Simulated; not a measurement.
## A computed series for MgO: alloy series

Start from MgO in the rock salt structure (space group Fm-3m, No. 225; a = 4.2537 Å).

The other end (x = 1) is CaO in the rock salt structure (space group Fm-3m, No. 225): 14.09 Å³/atom, gap 3.66 eV.

Ca replaces a fraction x of Mg; each row is one arrangement (x, atoms in the cell, starting space group or random), fully relaxed.

The values are results of PBE (PAW, no spin-orbit coupling), not measurements.

Notes on the quantities. bowing parameter b of this ordering: Eg = [1−x] Eg[0] + x Eg[1] − b x [1−x].

```csv
change,mixing energy,volume per atom,bowing parameter b of this ordering
base,–,9.62 Å³,–
"x(Ca) = 0.25, 8 atoms, R-3m",+66 meV/atom,10.70 Å³,0.6 eV
"x(Ca) = 0.25, 8 atoms, P4/mmm",+99 meV/atom,10.95 Å³,3.8 eV
"x(Ca) = 0.5, 8 atoms, I4_1/amd",+97 meV/atom,12.00 Å³,0.4 eV
"x(Ca) = 0.5, 4 atoms, R-3m",+82 meV/atom,11.81 Å³,-0.6 eV
"x(Ca) = 0.5, 8 atoms, Pmmn",+83 meV/atom,11.90 Å³,-0.3 eV
"x(Ca) = 0.667, 6 atoms, Immm",+83 meV/atom,12.67 Å³,-0.7 eV
"x(Ca) = 0.75, 8 atoms, Pm-3m",+99 meV/atom,13.17 Å³,2.9 eV
```

These are small ordered cells, not random alloys; other orderings at the same x differ. Stability against distortions was not tested.
